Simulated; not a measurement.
This concerns the energy change from cell B to cell A (net 1 Rb added and 1 Sr taken out, other atoms rearranged, in a slab cell with 12 atoms a plane). Reaction: cell B + Rb (bcc) → cell A + Sr (fcc). A negative value means that the right-hand side lies lower.

Cell A: a slab of Al2O3 (corundum, R-3c) cut along (0001), 121 atoms, hexagonal cell of 9.62 Å (80.1 Å²), symmetry P1 within 0.02 Å, 13.4 Å thick under 17 Å of vacuum, in-plane vectors held at the crystal's; planes from bottom to top: Al4O12 | Al8 | O12 | Al8 | O12 | Al4 × 2 | O12 | Al8 | O12 | Al11O12 | Al | Rb, its two faces unlike (dipole correction applied); added, foreign or displaced atoms, above the top plane and within the planes: three times Al bound to 3 O at 1.72–1.74 Å; Rb bound to 3 O at 2.78–2.79 Å; spin state with PBE: net moment 1.0 μB a cell, k-point mesh 3×3×1.
```
CELL_PARAMETERS angstrom
      9.61749     0.00000     0.00000
     -4.80874     8.32899     0.00000
      0.00000     0.00000    30.36633
ATOMIC_POSITIONS crystal
  Al 0.99865 0.99727 0.63694
  Al 0.33325 0.16662 0.28703
  Al 0.16261 0.33680 0.62417
  Al 0.16664 0.33332 0.31941
  Al 0.33325 0.16662 0.39110
  Al 0.16601 0.33344 0.40621
  Al 0.99992 0.99991 0.32817
  Al 0.99952 0.99989 0.46076
  Al 0.16274 0.33116 0.53585
  Al 0.99984 0.99771 0.54713
  Al 0.33320 0.16660 0.47920
  Al 0.33320 0.16648 0.61250
  O  0.33812 0.99226 0.29044
  O  0.49514 0.17362 0.64989
  O  0.00758 0.34588 0.29051
  O  0.32611 0.32136 0.64996
  O  0.15403 0.16175 0.29044
  O  0.17828 0.00461 0.64990
  O  0.18055 0.16711 0.43429
  O  0.32191 0.33285 0.36180
  O  0.33277 0.01347 0.43428
  O  0.16704 0.48912 0.36192
  O  0.48638 0.31930 0.43428
  O  0.01068 0.17805 0.36189
  O  0.01350 0.33141 0.57819
  O  0.15367 0.99726 0.50645
  O  0.16085 0.16900 0.57972
  O  0.00086 0.15166 0.50578
  O  0.32651 0.48808 0.58080
  O  0.34344 0.34619 0.50645
  Al 0.99985 0.49987 0.67553
  Al 0.33318 0.66659 0.28709
  Al 0.16291 0.82564 0.62416
  Al 0.16655 0.83332 0.31941
  Al 0.33304 0.66651 0.39130
  Al 0.16644 0.83259 0.40621
  Al 0.99991 0.49996 0.32834
  Al 0.99990 0.49998 0.46322
  Al 0.16879 0.83165 0.53585
  Al 0.99991 0.49997 0.55249
  Al 0.33245 0.66628 0.47934
  Al 0.32629 0.66505 0.61593
  O  0.33802 0.49223 0.29038
  O  0.49163 0.67197 0.64989
  O  0.00764 0.84578 0.29038
  O  0.32928 0.82576 0.65048
  O  0.15399 0.66170 0.29051
  O  0.17123 0.50576 0.65036
  O  0.18022 0.66701 0.43476
  O  0.32179 0.83263 0.36190
  O  0.33267 0.51325 0.43436
  O  0.16701 0.98908 0.36180
  O  0.48700 0.81934 0.43417
  O  0.01076 0.67792 0.36193
  O  0.01174 0.83846 0.58081
  O  0.15367 0.49966 0.50699
  O  0.16854 0.68207 0.57818
  O  0.00021 0.65402 0.50702
  O  0.33068 0.99173 0.57967
  O  0.34824 0.84923 0.50576
  Al 0.50265 0.00138 0.63704
  Al 0.83329 0.16669 0.28709
  Al 0.67412 0.33723 0.62415
  Al 0.66654 0.33322 0.31942
  Al 0.83333 0.16682 0.39130
  Al 0.66728 0.33387 0.40623
  Al 0.49996 0.00001 0.32818
  Al 0.50000 0.99964 0.46078
  Al 0.66824 0.33713 0.53585
  Al 0.50210 0.00216 0.54715
  Al 0.83370 0.16741 0.47935
  Al 0.83864 0.17351 0.61589
  O  0.83823 0.99236 0.29033
  O  0.99626 0.17053 0.65050
  O  0.50760 0.34584 0.29045
  O  0.83443 0.32856 0.65031
  O  0.65409 0.16185 0.29039
  O  0.68039 0.00816 0.64994
  O  0.68042 0.16720 0.43436
  O  0.82195 0.33285 0.36193
  O  0.83219 0.01284 0.43419
  O  0.66723 0.48917 0.36191
  O  0.98664 0.31964 0.43476
  O  0.51080 0.17794 0.36181
  O  0.50797 0.33896 0.57971
  O  0.65461 0.99945 0.50662
  O  0.66145 0.17333 0.58078
  O  0.50259 0.15644 0.50643
  O  0.81772 0.48644 0.57817
  O  0.84584 0.34619 0.50700
  Al 0.49839 0.50101 0.63701
  Al 0.83328 0.66659 0.28708
  Al 0.66656 0.83325 0.62481
  Al 0.66658 0.83328 0.31920
  Al 0.83335 0.66652 0.39130
  Al 0.66657 0.83329 0.40584
  Al 0.49985 0.49994 0.32818
  Al 0.50021 0.50032 0.46077
  Al 0.66651 0.83325 0.53672
  Al 0.49771 0.50003 0.54714
  Al 0.83359 0.66622 0.47935
  Al 0.83469 0.66119 0.61590
  O  0.83816 0.49229 0.29052
  O  0.99397 0.66534 0.65035
  O  0.50750 0.84587 0.29034
  O  0.82770 0.81950 0.64988
  O  0.65399 0.66162 0.29034
  O  0.67410 0.50351 0.65050
  O  0.68051 0.66767 0.43418
  O  0.82196 0.83261 0.36170
  O  0.83288 0.51325 0.43477
  O  0.66726 0.98934 0.36171
  O  0.98664 0.81945 0.43438
  O  0.51052 0.67791 0.36170
  O  0.51268 0.84207 0.58020
  O  0.65063 0.49899 0.50576
  O  0.65785 0.67068 0.58016
  O  0.50035 0.65515 0.50662
  O  0.82928 0.98729 0.58021
  O  0.84467 0.84522 0.50665
  Rb 0.33206 0.16665 0.72674
```

Cell B: a slab of Al2O3 (corundum, R-3c) cut along (0001), 121 atoms, hexagonal cell of 9.62 Å (80.1 Å²), symmetry P1 within 0.02 Å, 12.9 Å thick under 17 Å of vacuum, in-plane vectors held at the crystal's; planes from bottom to top: Al4O12 | Al8 | O12 | Al8 | O12 | Al4 × 2 | O12 | Al8 | O12 | Al9 | AlO12 | Al2 | Sr, its two faces unlike (dipole correction applied); added, foreign or displaced atoms, above the top plane and within the planes: Al bound to 3 O at 1.70 Å; Al bound to 5 O at 1.74–2.18 Å; two times Al bound to 3 O at 1.74–1.80 Å; Sr bound to 3 O at 2.37–2.51 Å; spin state with PBE: net moment 0.0 μB a cell, k-point mesh 3×3×1.
```xyz
121
Lattice="9.6175 0.0000 0.0000 -4.8087 8.3290 0.0000 0.0000 0.0000 29.8663" Properties=species:S:1:pos:R:3 pbc="T T T"
Al     4.7930     8.3349    19.8203
Al     2.4087     1.3903     8.7116
Al     0.0328     2.7861    18.8864
Al     0.0036     2.7777     9.6910
Al     2.4090     1.3903    11.8775
Al     0.0101     2.7792    12.3238
Al     0.0037     0.0023     9.9637
Al     0.0049     0.0029    14.0221
Al     0.0378     2.7933    16.2288
Al    -0.0158     0.0149    16.6994
Al     2.4098     1.3901    14.5408
Al     2.4248     1.4027    18.6282
O      3.2942    -0.0615     8.8140
O      3.9232     1.4117    19.7488
O      8.0317     2.8824     8.8126
O      1.6185     2.7137    19.7193
O      0.7085     1.3490     8.8134
O      1.6898     0.0531    19.7668
O      0.9324     1.3976    13.1887
O      1.5011     2.7728    10.9833
O      3.1390     0.1094    13.1884
O     -0.7393     4.0771    10.9809
O      3.1516     2.6654    13.1914
O     -0.7476     1.4836    10.9809
O     -1.5581     2.8686    17.6548
O      1.4610     0.0113    15.3689
O      0.7305     1.5008    17.5800
O      8.8749     1.3049    15.3956
O      0.7384     4.0665    17.5384
O      1.6860     2.8930    15.3726
Al     7.1585     4.1349    19.1776
Al     0.0044     5.5547     8.7097
Al    -2.3959     6.9700    18.8944
Al    -2.3998     6.9424     9.6911
Al     0.0057     5.5560    11.8745
Al    -2.4023     6.9485    12.3238
Al     7.2171     4.1662     9.9603
Al     7.2183     4.1664    13.9581
Al    -2.4255     6.9755    16.2420
Al     7.2129     4.1725    16.5610
Al     0.0135     5.5596    14.5441
Al     0.0382     5.5537    18.4999
O      0.8903     4.1033     8.8158
O      1.4977     5.5584    19.7793
O      5.6267     7.0476     8.8154
O     -0.7681     6.8573    19.7468
O     -1.6958     5.5137     8.8123
O     -0.7558     4.2330    19.7219
O     -1.4683     5.5630    13.1760
O     -0.9033     6.9390    10.9809
O      0.7371     4.2762    13.1892
O     -3.1443     8.2422    10.9828
O      0.7431     6.8280    13.1941
O     -3.1536     5.6495    10.9809
O     -3.9111     6.9672    17.5868
O     -0.9272     4.1521    15.3513
O     -1.6655     5.5894    17.6051
O      6.4893     5.4621    15.3616
O     -1.6725     8.2092    17.5717
O     -0.7474     7.0408    15.3900
Al     4.8175     0.0431    20.3382
Al     7.2171     1.3893     8.7107
Al     4.7797     2.7457    18.9150
Al     4.8129     2.7787     9.6934
Al     7.2174     1.3878    11.8753
Al     4.8093     2.7728    12.3274
Al     4.8129     0.0013     9.9644
Al     4.8102     0.0002    14.0381
Al     4.8065     2.7317    16.2448
Al     4.8091    -0.0064    16.7332
Al     7.2115     1.3828    14.5487
Al     7.1610     1.3579    18.6528
O      8.1018    -0.0626     8.8174
O      8.7337     1.4683    19.7514
O      3.2232     2.8829     8.8151
O      6.3906     2.6701    19.7279
O      5.5172     1.3485     8.8167
O      6.4595     0.0143    19.7360
O      5.7442     1.3937    13.1910
O      6.3093     2.7729    10.9825
O      7.9508     0.1137    13.1935
O      4.0676     4.0763    10.9827
O      7.9600     2.6601    13.1770
O      4.0601     1.4846    10.9845
O      3.3548     2.7662    17.5582
O      6.2849    -0.0102    15.3782
O      5.5544     1.4911    17.5435
O      4.0749     1.2591    15.3653
O      5.6651     4.1096    17.6529
O      6.4653     2.9012    15.3567
Al     2.4486     4.1302    20.3351
Al     4.8125     5.5546     8.7123
Al     2.3779     6.9208    18.8958
Al     2.4085     6.9427     9.6986
Al     4.8109     5.5545    11.8762
Al     2.4084     6.9414    12.3365
Al     2.4091     4.1666     9.9646
Al     2.4093     4.1652    14.0399
Al     2.4115     6.9360    16.2455
Al     2.4384     4.1676    16.7389
Al     4.8071     5.5584    14.5501
Al     4.7869     5.5670    18.6648
O      5.6979     4.1024     8.8134
O      6.3682     5.6059    19.7236
O      0.8197     7.0466     8.8176
O      3.9698     6.8406    19.7898
O      3.1127     5.5145     8.8181
O      4.0731     4.2008    19.7281
O      3.3419     5.5573    13.1972
O      3.9040     6.9388    10.9877
O      5.5423     4.2766    13.1790
O      1.6638     8.2394    10.9874
O      5.5534     6.8282    13.1878
O      1.6581     5.6492    10.9878
O      0.9246     6.9142    17.5531
O      3.9099     4.1612    15.4023
O      3.1554     5.6662    17.5875
O      1.6876     5.4366    15.3726
O      3.1535     8.2475    17.6030
O      4.0695     7.0700    15.3745
Sr    -0.1725     5.4768    21.6579
```

Reference: Sr (fcc, Fm-3m), 1 atom in the cell, k-point mesh 18×18×18 on the run's own vectors. Conventional cell: a = b = c = 6.0386 Å, α = β = γ = 90.00°.

Reference: Rb (bcc, Im-3m), 1 atom in the cell, k-point mesh 16×16×16 on the run's own vectors. Conventional cell: a = 5.6684 Å, b = 5.6684 Å, c = 5.6684 Å, α = 90.00°, β = 90.00°, γ = 90.00°.

Plane-wave PAW calculations with the program, its default PAW set, cutoff 420 eV, 500 eV for r2SCAN. The structures are at rest with PBE, within the held lattices; other levels are single points on them. Neutral cells; Fermi-Dirac smearing of at most 0.10 eV in the solids, energies taken to zero width. The lattices are those relaxed with PBE, so at other levels the solids can be strained, which adds to the spread. Larger cells are relaxed from a start prepared with the learned potential CHGNet, on a coarser mesh till forces fall under 0.03 eV/Å, which some starts already meet. A dispersion term (D3(BJ), or D4 for r2SCAN) was computed beside these levels and is taken off wherever the name lacks it. The PAW files were made for PBE and serve at the other functionals too. Space groups of crystals are read within 0.01 Å. No zero-point or thermal terms. The structures are the rest points that the relaxations reached, not proven lowest. Spin states are those reached from the starting moments, not proven ground states. No correction for cell size.

Give the value at the level r2SCAN.

0.37 eV, for cell B + Rb (bcc) → cell A + Sr (fcc).

List the value at the remaining levels and say how far they part.


```
Method  value (eV)  less r2SCAN
------  ----------  -----------
PBE           0.25        -0.12
```

The levels shown span 0.12 eV, from PBE (0.25) to r2SCAN (0.37).
